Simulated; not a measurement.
# Input and output of a self-consistent single point for RbPH2O2 (Pnma, 24 atoms in the cell) (unnamed code)

Method: PBEsol, default PAW files made with PBE (plane waves; the unnamed code).

This input was run:

Unnamed-code input:
```yaml
# RbP(HO)2
crystal:
  lattice:
    - [7.931607, 0.000000, 0.000000]
    - [0.000000, 6.326409, 0.000000]
    - [0.000000, 0.000000, 7.526259]
  atoms:
    - { symbol: Rb, position: [0.631340, 0.250000, 0.137950] }
    - { symbol: Rb, position: [0.868660, 0.750000, 0.637950] }
    - { symbol: Rb, position: [0.131340, 0.250000, 0.362050] }
    - { symbol: Rb, position: [0.368660, 0.750000, 0.862050] }
    - { symbol: P, position: [0.384700, 0.750000, 0.328900] }
    - { symbol: P, position: [0.115300, 0.250000, 0.828900] }
    - { symbol: P, position: [0.884700, 0.750000, 0.171100] }
    - { symbol: P, position: [0.615300, 0.250000, 0.671100] }
    - { symbol: H, position: [0.491000, 0.750000, 0.437000] }
    - { symbol: H, position: [0.009000, 0.250000, 0.937000] }
    - { symbol: H, position: [0.991000, 0.750000, 0.063000] }
    - { symbol: H, position: [0.509000, 0.250000, 0.563000] }
    - { symbol: H, position: [0.255000, 0.750000, 0.439000] }
    - { symbol: H, position: [0.245000, 0.250000, 0.939000] }
    - { symbol: H, position: [0.755000, 0.750000, 0.061000] }
    - { symbol: H, position: [0.745000, 0.250000, 0.561000] }
    - { symbol: O, position: [0.379700, 0.550400, 0.229700] }
    - { symbol: O, position: [0.120300, 0.449600, 0.729700] }
    - { symbol: O, position: [0.879700, 0.949600, 0.270300] }
    - { symbol: O, position: [0.620300, 0.050400, 0.770300] }
    - { symbol: O, position: [0.620300, 0.449600, 0.770300] }
    - { symbol: O, position: [0.879700, 0.550400, 0.270300] }
    - { symbol: O, position: [0.120300, 0.050400, 0.729700] }
    - { symbol: O, position: [0.379700, 0.949600, 0.229700] }
basis:
  ecutwfc: 420.0
kpoints:
  mp_grid:
    grid: [3, 4, 3]
    shift: [0.5, 0.5, 0.5]
hamiltonian:
  xc: pbesol
  pseudopotentials:
    kind: paw
scf:
  occupations:
    method: cold
    width: 0.2
output:
  forces: true
  eigenvalues: true
  stress: true
```

Output (repeated stretches shortened):

```
WARN dft: RAYON_NUM_THREADS=1 ignored (pool sized by the plan → 1); use --threads N
Pseudopotentials: kind: paw
Pseudopotential: Rb, paw, valence charge 9
Pseudopotential: P, paw, valence charge 5
Pseudopotential: H, paw, valence charge 1
Pseudopotential: O, paw, valence charge 6
Crystal: 24 atoms, lattice volume = 377.657 Å³
Basis set: ecut = 420 eV, 7379 PW (Γ), exchange–correlation on 108×90×108 points (8 copies of the dense FFT grid, shifted against one another)
Bands: 80, of which v1, the nominal top of the filled ones, is band 56 counted from 1 (55 counted from 0)
Symmetry: 8 space group operations
Space group: Pnma (ITA 62), of the structure as read, at distance tolerance 7.2e-5 Å
k-points: 8 of 36
PAW frozen core: Rb, regenerated for the run's functional, and the local potential with it
PAW frozen core: P, regenerated for the run's functional, and the local potential with it
PAW frozen core: O, regenerated for the run's functional, and the local potential with it
Initial density: superposition of atomic densities (neutral atoms: chi_scale 0, normalization atom), corrected by the library's trained network
Initial wavefunctions: pseudopotential atomic-orbital guess
Eigensolver: davidson
Functional: x = pbesol(κ = 0.804, μ = 0.12345679012345678), c = pbesol(β = 0.046)
SCF iter   1: F=—  HF=-20446.236939 eV  |F-HF|=—  |Δ(HF+E_count)|=         —  Δρ=7.78e-3  dr2=1.46e-1  ethr=1.77e-3  ⟨swp⟩=12.2  Hψ=3865  notcnv=0
all-band conjugate gradients solve this SCF's bands
preconditioner: auto → Resta (q_TF=auto, 2.228 Å⁻¹)
SCF iter   2: F=—  HF=-20446.211544 eV  |F-HF|=—  |Δ(HF+E_count)|=   2.54e-2  S|Δr|=    0.00e0  Δρ=2.40e-3  dr2=1.83e-2  ethr=1.30e-4  ⟨swp⟩=2.0  Hψ=1152  notcnv=0  defer=2
SCF iter   3: F=—  HF=-20446.209944 eV  |F-HF|=—  |Δ(HF+E_count)|=   1.60e-3  S|Δr|=    0.00e0  Δρ=1.19e-3  dr2=3.93e-3  ethr=1.63e-5  ⟨swp⟩=2.0  Hψ=690  notcnv=0  defer=2
SCF iter   4: F=—  HF=-20446.210909 eV  |F-HF|=—  |Δ(HF+E_count)|=   9.65e-4  S|Δr|=    0.00e0  Δρ=2.64e-4  dr2=2.51e-4  ethr=3.51e-6  ⟨swp⟩=2.0  Hψ=850  notcnv=0  defer=2
SCF iter   5: F=—  HF=-20446.211085 eV  |F-HF|=—  |Δ(HF+E_count)|=   1.76e-4  S|Δr|=    0.00e0  Δρ=4.50e-5  dr2=9.19e-6  ethr=2.24e-7  ⟨swp⟩=2.0  Hψ=850  notcnv=0  defer=2
SCF iter   6: F=—  HF=-20446.211595 eV  |F-HF|=—  |Δ(HF+E_count)|=   5.10e-4  S|Δr|=    0.00e0  Δρ=8.83e-6  dr2=3.20e-7  ethr=8.20e-9  ⟨swp⟩=2.0  Hψ=876  notcnv=0  defer=2
SCF iter   7: F=-20446.211596 eV  HF=-20446.211596 eV  |F-HF|=1.48e-8  |Δ(HF+E_count)|=   4.84e-7  S|Δr|=    0.00e0  Δρ=1.45e-6  dr2=1.27e-8  ethr=8.93e-11  ⟨swp⟩=16.5  Hψ=4126  notcnv=0
SCF 1 converged in 7 iterations: F = -20446.211596 eV  dr2 = 1.27e-8
SCF converged after 7 iterations
Stability not checked (fill_not_monotonic)
Free energy (F): -20446.211596 eV
Harris-Foulkes:  -20446.211596 eV  (|F-HF|=1.48e-8)
Internal energy: -20446.211596 eV  (E = F + TS)
E sigma→0 (E₀):  -20446.211596 eV
Fermi energy:    4.288042 eV
Step filling:    the computed levels leave a gap of 5.4359 eV = 27.2 smearing widths
--- Per-component energies (eV) ---
  E_band       = -696.235831
  E_kinetic    = 2647.592471
  E_local      = -7076.817502  (includes V_loc(G=0)·N_el)
  E_nonlocal   = 1240.085837
  E_hartree    = 2315.044440
  E_xc         = -1436.466873
  E_vxc        = -1654.825866  (∫ρ·V_xc dr)
  E_paw        = -13724.005392  (= ΣΔE_a)
  E_vpaw       = -482.363006  (= ΣTr[D̂ρ^β])
  E_aug_tail   = 0.007205  (compensation charges beyond the density's cutoff)
  E_ewald      = -4412.613151
  E_core_change = 0.961371  (= ΣΔE_core)
  E_smearing   = 0.000000  (= −TS)
  E_closure    = -0.000000  (closes the sum)
  Σ components = -20446.211596   (vs F -20446.211596, Δ=0.00e0)
--- Forces (eV/Å), atoms counted from 1 ---
  atom   1  Rb     0.00758691     0.00000000    -0.03855371
  atom   2  Rb    -0.00758691     0.00000000    -0.03855371
  atom   3  Rb     0.00758691     0.00000000     0.03855371
  atom   4  Rb    -0.00758691     0.00000000     0.03855371
  atom   5  P     -5.42405683     0.00000000    -5.21346194
  atom   6  P      5.42405683     0.00000000    -5.21346194
  atom   7  P     -5.42405683     0.00000000     5.21346194
  atom   8  P      5.42405683     0.00000000     5.21346194
  atom   9  H      7.49160311     0.00000000     6.36729771
  atom  10  H     -7.49160311     0.00000000     6.36729771
  atom  11  H      7.49160311     0.00000000    -6.36729771
  atom  12  H     -7.49160311    -0.00000000    -6.36729771
  atom  13  H     -2.55084229     0.00000000     1.85436295
  atom  14  H      2.55084229     0.00000000     1.85436295
  atom  15  H     -2.55084229     0.00000000    -1.85436295
  atom  16  H      2.55084229     0.00000000    -1.85436295
  atom  17  O      0.24485138    -2.54262001    -1.50019162
  atom  18  O     -0.24485138     2.54262001    -1.50019162
  atom  19  O      0.24485138     2.54262001     1.50019162
  atom  20  O     -0.24485138    -2.54262001     1.50019162
  atom  21  O     -0.24485138     2.54262001     1.50019162
  atom  22  O      0.24485138    -2.54262001     1.50019162
  atom  23  O     -0.24485138    -2.54262001    -1.50019162
  atom  24  O      0.24485138     2.54262001    -1.50019162
  max |Σ_I F_I| component: 2.25e-15 eV/Å
--- Stress (GPa, compression-positive) ---
       14.887498       0.000000       0.000000
        0.000000      10.800974       0.000000
        0.000000       0.000000      15.102569
  P = ⅓ Tr σ = 13.5970 GPa (135.970 kbar)
  The stress holds the Pulay correction. Without it, at fixed plane waves, as pw.x and ABINIT print it: P = 13.2723 GPa
--- Band table (eV; the first three rows and the last of 8) ---
  k-point 0: bands = ["-22.3232", "-22.3084", "-22.3008", "-22.2939", "-17.3240", "-17.3233", "-17.3042", "-17.3017", "-15.6667", "-15.6464", "-15.6391", "-15.6334", "-7.5643", "-7.4450", "-7.3403", "-7.2752", "-6.6569", "-6.6004", "-6.5664", [...]
  k-point 1: bands = ["-22.3171", "-22.3171", "-22.2960", "-22.2960", "-17.3268", "-17.3268", "-17.3010", "-17.3010", "-15.6566", "-15.6566", "-15.6361", "-15.6361", "-7.3981", "-7.3981", "-7.3021", "-7.3021", "-6.5742", "-6.5742", "-6.5414", [...]
  k-point 2: bands = ["-22.3173", "-22.3103", "-22.3005", "-22.2968", "-17.3307", "-17.3304", "-17.2992", "-17.2981", "-15.6514", "-15.6486", "-15.6462", "-15.6430", "-7.4591", "-7.3845", "-7.3548", "-7.3142", "-6.6427", "-6.6069", "-6.5445", [...]
  k-point 7: bands = ["-22.3092", "-22.3092", "-22.3031", "-22.3031", "-17.3191", "-17.3191", "-17.3115", "-17.3115", "-15.6481", "-15.6481", "-15.6464", "-15.6464", "-7.3186", "-7.3186", "-7.3009", "-7.3009", "-6.5886", "-6.5886", "-6.5751", [...]
```

The run converged in 7 iterations.

The starting cell comes from a database of published, mostly measured structures (it also holds non-ambient and calculated ones), without a prior relaxation at this level. Its lattice was rescaled by a random factor within 2.5 % of one. Forces in this geometry exceed 1 eV/Å, and the largest push the H atoms away from P: the P–H bonds are too short, as is common for hydrogen positions from X-ray diffraction. Such compressed bonds also raise the pressure, so its value of about 14 GPa does not show how far the cell is from its equilibrium volume; the atoms would have to be relaxed first. The unnamed code's pressure includes its estimate of the finite-basis (Pulay) stress. The shifted mesh does not hold Γ, so a gap read on it misses any band edge there.
